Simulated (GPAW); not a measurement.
Input and output of a self-consistent single point for ZnS (R3m, 2 atoms in the cell) (GPAW).

Method of the run: PBE, GPAW PAW datasets PBE (gpaw-data 1.0.1) (plane waves; GPAW 25.7.0).

```
CELL_PARAMETERS angstrom
      0.00000     2.71853     2.71853
      2.71853     0.00000     2.71853
      2.71853     2.71853     0.00000
ATOMIC_POSITIONS crystal
  Zn 0.00531 0.00531 0.00531
  S  0.25000 0.25000 0.25000
```

Reference input (self-consistent single point, DFT PBE, plane waves, GPAW PAW datasets PBE (gpaw-data 1.0.1)): mode = pw; ecut = 800 eV; xc = PBE; kpts = 3 3 3; mesh shift (steps) = 0 0 0; occupations.name = fermi-dirac; occupations.width = 0.02 eV; nbands = -4; convergence.bands = -2; symmetry.symmorphic = false; symmetry.tolerance = 0.0005; maxiter = 150. This run's input differs from it in these lines:

```diff
@@ -13,2 +13,3 @@
 calc = GPAW(mode={'name': 'pw', 'ecut': 800},
+            h=0.25,
             xc='PBE',
```

Output (repeated stretches shortened):

```
Input parameters:
  convergence: {bands: -2}
  h: 0.25
  kpts: [3 3 3]
  maxiter: 150
  mode: {ecut: 800,
         name: pw}
  nbands: -4
  occupations: {name: fermi-dirac,
                width: 0.02}
  symmetry: {symmorphic: False,
             tolerance: 0.0005}
  xc: PBE

species:
  Zn:
    name: Zinc
    Z: 30.0
    valence: 12
    core: 18
    charge: 0.0
    file: Zn.PBE.gz

    # Using partial waves for Zn as LCAO basis

  S:
    name: Sulfur
    Z: 16.0
    valence: 6
    core: 10
    charge: 0.0
    file: S.PBE.gz

    # Using partial waves for S as LCAO basis

Reference energy: -59718.946550  # eV

Spin-paired calculation

Convergence criteria:
 Maximum [total energy] change in last 3 cyles: 0.0005 eV / valence electron
 Maximum integral of absolute [dens]ity change: 0.0001 electrons / valence electron
 Maximum integral of absolute [eigenst]ate change: 4e-08 eV^2 / valence electron
 Maximum number of scf [iter]ations: 150

Symmetries present (total): 6
Symmetries with fractional translations: 0
27 k-points: 3 x 3 x 3 Monkhorst-Pack grid
6 k-points in the irreducible part of the Brillouin zone
       k-points in crystal coordinates                weights
   0:     0.00000000    0.00000000    0.00000000          1/27
   1:     0.33333333    0.00000000   -0.33333333          6/27
   2:     0.33333333    0.00000000    0.00000000          6/27
   3:     0.33333333    0.33333333   -0.33333333          6/27
   4:     0.33333333    0.33333333    0.00000000          6/27
   5:     0.33333333    0.33333333    0.33333333          2/27

Traceback (most recent call last):
   [... frames left out ...]
AssertionError
```

The program stopped before any SCF iteration: the real-space grid set by h = 0.25 Å is too coarse to hold plane waves up to the 800 eV cutoff, and GPAW checks for this. Without h, the grid follows from the cutoff.

The starting cell has typed, rounded lattice constants, without a prior relaxation at this level. Its lattice was rescaled by up to half a per cent. One atom was moved a little off its site on purpose.
